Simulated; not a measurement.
Subject: the strain energy of Si, cell A over cell B. The value is E(A) − E(B), in meV per atom.

A: Si (distorted diamond, Imma), 2 atoms in the cell, strained: lattice held at the given values, k-point mesh 9×9×10 on the run's own vectors.
```yaml
crystal:
  lattice:
    - [3.82073, 0.00000, 0.00000]
    - [1.88172, 3.32523, 0.00000]
    - [1.82442, 1.06386, 3.07911]
  atoms:
    - { symbol: Si, position: [0.25214, 0.25214, 0.24785] }
    - { symbol: Si, position: [0.99786, 0.99786, 0.00215] }
```

B: Si (diamond, Fd-3m), 2 atoms in the cell, k-point mesh 10×10×10 on the run's own vectors.
```yaml
crystal:
  lattice:
    - [0.00000, 2.73485, 2.73485]
    - [2.73485, 0.00000, 2.73485]
    - [2.73485, 2.73485, 0.00000]
  atoms:
    - { symbol: Si, position: [0.75000, 0.75000, 0.75000] }
    - { symbol: Si, position: [0.50000, 0.50000, 0.50000] }
```

All numbers come from an electronic-structure code, plane waves with PAW, its PAW set soft_1, cutoff 420 eV, 500 eV for r2SCAN. The structures are at rest with PBE, within the held lattices; other levels are single points on them. HSE06 runs on coarser k-point meshes, mended by the PBE difference between the two meshes. Neutral cells; Fermi-Dirac smearing of at most 0.05 eV in the solids, energies taken to zero width. The lattices are those relaxed with PBE or held as stated, so at other levels the solids can be strained, which adds to the spread. A dispersion term (D3(BJ), or D4 for r2SCAN) was computed beside these levels and is taken off wherever the name lacks it. Space groups of crystals are read within 0.01 Å. Nuclei at rest; no vibrational terms.

Estimate the value that r2SCAN returns for this input.

11 meV/atom for A less B, so Si (diamond, Fd-3m) (B) lies lower.

List the value at the remaining levels and say how far they part.


```csv
Functional,value (meV/atom),less r2SCAN
PBE,17,6
HSE06,6,-5
```

The levels shown span 11 meV/atom, from HSE06 (6) to PBE (17).
